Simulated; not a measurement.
Start from ZnCu in the CsCl type structure (space group Pm-3m, No. 221; a = 2.964 Å; relaxed with 0.1 eV smearing). Axes: x, y, z lie along the cube axes.

Computed with an electronic-structure code, PBE, PAW, cutoff 420 eV, spin-orbit coupling left out.

Before the change:

| Property | Value |
|---|---|
| Pressure | 0.0 GPa |

Perturbation: biaxial strain −2.50 %, plane normal [111], relaxed out of plane (Cartesian); in-plane vectors clamped, the third vector and the atoms free.

Problem. What does the calculation give for the pressure after the change?

Solution. The pressure (mean of the normal stresses, compression positive) goes from zero to 4.7 GPa.

Problem. What happens to the energy relative to the base?

Solution. The energy goes up by 14 meV/atom.

No phonon test of stability was made. All final runs are without spin polarisation.
